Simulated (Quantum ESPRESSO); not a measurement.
# A self-consistent single point of BeSe (F-43m, 2 atoms in the cell) with Quantum ESPRESSO

Method: PBE, PSlibrary ultrasoft (PBE) pseudopotentials (plane waves; Quantum ESPRESSO).

The input file:

```fortran
&CONTROL
  calculation = 'scf',
  prefix = 'run',
  outdir = './work',
  pseudo_dir = './',
  verbosity = 'high',
  tprnfor = .true.,
  tstress = .true.,
/
&SYSTEM
  ibrav = 0,
  nat = 2,
  ntyp = 2,
  ecutwfc = 40,
  ecutrho = 240,
  occupations = 'smearing',
  smearing = 'gauss',
  degauss = 0.000734986,
/
&ELECTRONS
  conv_thr = 1e-10,
/
ATOMIC_SPECIES
Be     9.0122  Be.pbe-n-rrkjus_psl.1.0.0.UPF
Se    78.9710  Se.pbe-n-rrkjus_psl.1.0.0.UPF
ATOMIC_POSITIONS {crystal}
Be    0.0000000000    0.0000000000    0.0000000000
Se    0.2500000000    0.2500000000    0.2500000000
K_POINTS {automatic}
11 11 11  0 0 0
CELL_PARAMETERS {angstrom}
   0.0000000000     2.5488280000     2.5488280000
   2.5488280000     0.0000000000     2.5488280000
   2.5488280000     2.5488280000     0.0000000000
```

Output, abridged:

```
     Message from routine setup:
     using ibrav=0 with symmetry is DISCOURAGED, use correct ibrav instead
     G-vector sticks info
     --------------------
     sticks:   dense  smooth     PW     G-vecs:    dense   smooth      PW
     Sum         769     511    163                14163     7727    1411

     bravais-lattice index     =            0
     lattice parameter (alat)  =       6.8117  a.u.
     unit-cell volume          =     223.4849 (a.u.)^3
     number of atoms/cell      =            2
     number of atomic types    =            2
     number of electrons       =         8.00
     number of Kohn-Sham states=            8
     kinetic-energy cutoff     =      40.0000  Ry
     charge density cutoff     =     240.0000  Ry
     scf convergence threshold =      1.0E-10
     mixing beta               =       0.7000
     number of iterations used =            8  plain     mixing
     Exchange-correlation= PBE
                           (   1   4   3   4   0   0   0)

     crystal axes: (cart. coord. in units of alat)
               a(1) = (   0.000000   0.707107   0.707107 )
               a(2) = (   0.707107   0.000000   0.707107 )
               a(3) = (   0.707107   0.707107   0.000000 )

     reciprocal axes: (cart. coord. in units 2 pi/alat)
               b(1) = ( -0.707107  0.707107  0.707107 )
               b(2) = (  0.707107 -0.707107  0.707107 )
               b(3) = (  0.707107  0.707107 -0.707107 )

     ./Be.pbe-n-rrkjus_psl.1.0.0.UPF
     Pseudo is Ultrasoft + core correction, Zval =  2.0
     Using radial grid of 1041 points,  4 beta functions with:
     Q(r) pseudized with 0 coefficients

     ./Se.pbe-n-rrkjus_psl.1.0.0.UPF
     Pseudo is Ultrasoft + core correction, Zval =  6.0
     Using radial grid of 1211 points,  4 beta functions with:
     Q(r) pseudized with 0 coefficients

     atomic species   valence    mass     pseudopotential
     Be                2.00     9.01220     Be( 1.00)
     Se                6.00    78.97100     Se( 1.00)

     24 Sym. Ops. (no inversion) found

   Cartesian axes

     site n.     atom                  positions (alat units)
         1        Be     tau(   1) = (   0.0000000   0.0000000   0.0000000  )
         2        Se     tau(   2) = (   0.3535534   0.3535534   0.3535534  )

   Crystallographic axes

     site n.     atom                  positions (cryst. coord.)
         1        Be     tau(   1) = (  0.0000000  0.0000000  0.0000000  )
         2        Se     tau(   2) = (  0.2500000  0.2500000  0.2500000  )

     number of k points=    56  Gaussian smearing, width (Ry)=  0.0007
                       cart. coord. in units 2pi/alat
        k(    1) = (   0.0000000   0.0000000   0.0000000), wk =   0.0015026
        k(    2) = (   0.0642824   0.0642824  -0.0642824), wk =   0.0120210
        k(    3) = (   0.1285649   0.1285649  -0.1285649), wk =   0.0120210
   [... 53 lines left out ...]

     Dense  grid:    14163 G-vectors     FFT dimensions: (  36,  36,  36)

     Smooth grid:     7727 G-vectors     FFT dimensions: (  27,  27,  27)

     Initial potential from superposition of free atoms

     starting charge       7.9998, renormalised to       8.0000

     Self-consistent Calculation

     iteration #  1     ecut=    40.00 Ry     beta= 0.70
     Davidson diagonalization with overlap

---- Real-time Memory Report at c_bands before calling an iterative solver
            56 MiB given to the printing process from OS
            22 MiB allocation reported by mallinfo(arena+hblkhd)
------------------
     ethr =  1.00E-02,  avg # of iterations =  4.2

     Threshold (ethr) on eigenvalues was too large:
     Diagonalizing with lowered threshold

     Davidson diagonalization with overlap

---- Real-time Memory Report at c_bands before calling an iterative solver
            64 MiB given to the printing process from OS
            30 MiB allocation reported by mallinfo(arena+hblkhd)
------------------
     ethr =  3.59E-04,  avg # of iterations =  2.7

     total energy              =     -23.61808748 Ry
     estimated scf accuracy    <       0.03405165 Ry

     iteration #  2     ecut=    40.00 Ry     beta= 0.70
     Davidson diagonalization with overlap

---- Real-time Memory Report at c_bands before calling an iterative solver
            64 MiB given to the printing process from OS
            30 MiB allocation reported by mallinfo(arena+hblkhd)
------------------
     ethr =  4.26E-04,  avg # of iterations =  1.3

     total energy              =     -23.61981129 Ry
     estimated scf accuracy    <       0.00120673 Ry

     iteration #  3     ecut=    40.00 Ry     beta= 0.70
     Davidson diagonalization with overlap

---- Real-time Memory Report at c_bands before calling an iterative solver
            64 MiB given to the printing process from OS
            30 MiB allocation reported by mallinfo(arena+hblkhd)
------------------
     ethr =  1.51E-05,  avg # of iterations =  6.9

     total energy              =     -23.62008664 Ry
     estimated scf accuracy    <       0.00004011 Ry

   [... 3 blocks of this kind left out ...]

     iteration #  7     ecut=    40.00 Ry     beta= 0.70
     Davidson diagonalization with overlap

---- Real-time Memory Report at c_bands before calling an iterative solver
            65 MiB given to the printing process from OS
            31 MiB allocation reported by mallinfo(arena+hblkhd)
------------------
     ethr =  1.54E-11,  avg # of iterations =  2.3

     total energy              =     -23.62010041 Ry
     estimated scf accuracy    <          1.3E-10 Ry

     iteration #  8     ecut=    40.00 Ry     beta= 0.70
     Davidson diagonalization with overlap

---- Real-time Memory Report at c_bands before calling an iterative solver
            65 MiB given to the printing process from OS
            32 MiB allocation reported by mallinfo(arena+hblkhd)
------------------
     ethr =  1.65E-12,  avg # of iterations =  2.7

     End of self-consistent calculation

          k = 0.0000 0.0000 0.0000 (   941 PWs)   bands (ev):

    -8.3579   5.6206   5.6206   5.6206  10.1940  10.6358  10.6358  10.6358

     occupation numbers
     1.0000   1.0000   1.0000   1.0000   0.0000   0.0000   0.0000   0.0000

          k = 0.0643 0.0643-0.0643 (   944 PWs)   bands (ev):

    -8.2726   4.8210   5.4968   5.4968  10.2993  10.8429  10.8429  11.3489

     occupation numbers
     1.0000   1.0000   1.0000   1.0000   0.0000   0.0000   0.0000   0.0000

   [... 54 blocks of this kind left out ...]

     the Fermi energy is     7.7284 ev

!    total energy              =     -23.62010041 Ry
     estimated scf accuracy    <          4.5E-12 Ry
     smearing contrib. (-TS)   =      -0.00000000 Ry
     internal energy E=F+TS    =     -23.62010041 Ry

     The total energy is F=E-TS. E is the sum of the following terms:
     one-electron contribution =       3.54307932 Ry
     hartree contribution      =       1.99398792 Ry
     xc contribution           =      -8.12142676 Ry
     ewald contribution        =     -21.03574089 Ry

     convergence has been achieved in   8 iterations

     Forces acting on atoms (cartesian axes, Ry/au):

     atom    1 type  1   force =    -0.00000000   -0.00000000    0.00000000
     atom    2 type  2   force =    -0.00000000   -0.00000000    0.00000000

     Total force =     0.000000     Total SCF correction =     0.000000

          total   stress  (Ry/bohr**3)                   (kbar)     P=       39.50
   0.00026852   0.00000000  -0.00000000           39.50        0.00       -0.00
   0.00000000   0.00026852   0.00000000            0.00       39.50        0.00
  -0.00000000   0.00000000   0.00026852           -0.00        0.00       39.50

   JOB DONE.
```

The run converged in 8 iterations.

The starting cell comes from a database of computed structures (which also holds hypothetical and non-ambient phases and stackings), without a prior relaxation at this level. Its lattice was rescaled by a random factor within 2.5 % of one. With a pressure of about 4 GPa the cell is away from its equilibrium volume at this level.
